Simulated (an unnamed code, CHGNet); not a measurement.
For Ta2Si (I4/mcm, No. 140; start mp-2783), the machine-learned potential CHGNet 0.3.0 (trained on PBE and PBE+U data) gives:

| Item | Result |
|---|---|
| equilibrium lattice constant a | 6.144 Å |
| c axis length | 5.150 Å |
| formation enthalpy | -0.551 eV/atom |

Q: What does PBEsol in the unnamed code (PAW) give for the same quantities?

A: 
- lattice constant a: 6.137 Å (drops by 0.1 %)
- lattice parameter c: 5.040 Å (decreases by 2.1 %)
- formation enthalpy: -0.607 eV/atom (moves by -0.056 eV/atom)

Changes are worked out from the printed values.

Unless a cell is named, each level is at its own relaxed cell (CHGNet 0.3.0 16.20, PBEsol 15.82 Å³/atom).

Levels without +SOC leave out spin–orbit coupling, which shifts energies and cells of such heavy elements.

Caveats: the energies of CHGNet 0.3.0 hold corrections fitted to measured formation enthalpies (CHGNet 0.3.0); the relaxation could not lower the start's symmetry, so the cell can be a saddle point above a distorted one (CHGNet 0.3.0, PBEsol). The unnamed code's density-functional and Hartree–Fock values are scalar-relativistic unless marked +SOC, with PAW data made under PBE.

A start named mp-… is a Materials Project structure, which can be a computed phase never made.

The unnamed code is a quantum-chemistry and plane-wave program.
